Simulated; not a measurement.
Take BN in the zinc blende structure (space group F-43m, No. 216; a = 3.610 Å) as the base.

Calculations: r2SCAN, no spin-orbit coupling.

Base values:

The band gap is 5.00 eV and the hole mass is 0.48, 0.51, 0.51 mₑ (at Γ).

Modification: every lattice vector is shortened by 1.87 %; the atoms relax in the strained cell.

### Question
What happens to the band gap?

### Answer
The band gap grows by 0.07 eV, from 5.00 eV to 5.07 eV.

### Question
What does the calculation give for the hole mass after the change?

### Answer
The hole mass (degenerate bands, along [100]) changes from 0.48, 0.51, 0.51 mₑ (at Γ) to 0.50 mₑ (at Γ).

Effective masses come from finite differences of ±0.01 Å⁻¹. No phonon test of stability was made.
